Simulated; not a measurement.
**A computed series for PtS2: response to strain**

Consider PtS2 in the CdI2 type structure (space group P-3m1, No. 164; a = 3.560 Å, c = 4.382 Å; layered; relaxed with 0.1 eV smearing). Axes: x lies along a and z along c of the hexagonal cell.

This level binds the layers far too tightly: c comes out much shorter than in real PtS2, and the cell is metallic where bulk PtS2 is a semiconductor. The response below belongs to this collapsed stacking, not to the real layered crystal.

Strains are applied to the cell and any free atomic positions relax; under biaxial strain the out-of-plane vector relaxes too.

Computed with PBEsol-D3(BJ), PAW, 420 eV (scalar-relativistic without spin-orbit coupling).

```json
[
 {"biaxial strain, plane normal [001], relaxed out of plane (%)": "-3", "out-of-plane strain (%)": "3.79"},
 {"biaxial strain, plane normal [001], relaxed out of plane (%)": "-2.5", "out-of-plane strain (%)": "3.08"},
 {"biaxial strain, plane normal [001], relaxed out of plane (%)": "-2", "out-of-plane strain (%)": "2.41"},
 {"biaxial strain, plane normal [001], relaxed out of plane (%)": "-1.5", "out-of-plane strain (%)": "1.76"},
 {"biaxial strain, plane normal [001], relaxed out of plane (%)": "-1", "out-of-plane strain (%)": "?"},
 {"biaxial strain, plane normal [001], relaxed out of plane (%)": "-0.5", "out-of-plane strain (%)": "0.55"},
 {"biaxial strain, plane normal [001], relaxed out of plane (%)": "0", "out-of-plane strain (%)": "0.00"}
]
```

### Question
Fit ε⊥ = −νε + γε² (strains in %) to the rows shown and predict the withheld row.

### Answer
Least squares on the printed values gives ν = 1.08 (the biaxial Poisson response) and γ = 0.061 (largest residual 0.01 %); this predicts 1.14 %, and the run gives 1.15 %, in agreement.

Stability against distortions was not tested. The final runs are not spin-polarised.
